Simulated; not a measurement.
Start from Ce in the fcc (Cu type) structure (space group Fm-3m, No. 225; a = 4.751 Å; relaxed with 0.1 eV smearing). Axes: x, y, z lie along the cube axes.

Computed with DFT with PBE, PAW potentials and a 420 eV plane-wave cutoff, no SOC, earlier PAW set.

Strains are applied to the cell and any free atomic positions relax; under biaxial strain the out-of-plane vector relaxes too.

One change was made to it. Results:

The pressure goes from zero to 0.7 GPa; the energy grows by 1.0 meV/atom.

Problem. Which change produced these results?
A) strain tensor (xx, yy, zz, yz, xz, xy) = (+0.01, +1.29, +0.99, −0.44, +1.33, −0.18) %
B) biaxial strain +2.05 %, plane normal [001], relaxed out of plane
C) isotropic strain −0.61 %
D) biaxial strain −3.67 %, plane normal [111], relaxed out of plane
E) isotropic strain −4.66 %

Solution. C, isotropic strain −0.61 %. For comparison, the energy relative to the base in the other runs: isotropic strain −4.66 % gives +68 meV/atom; strain tensor (xx, yy, zz, yz, xz, xy) = (+0.01, +1.29, +0.99, −0.44, +1.33, −0.18) % gives +4.8 meV/atom; biaxial strain −3.67 %, plane normal [111], relaxed out of plane gives +25 meV/atom; biaxial strain +2.05 %, plane normal [001], relaxed out of plane gives +4.5 meV/atom.

The 4f electrons are in the valence with no U and their state was not checked, so volumes and moments can be off. No phonon test of stability was made. Seeded moments were not kept for the base. All final runs are without spin polarisation.
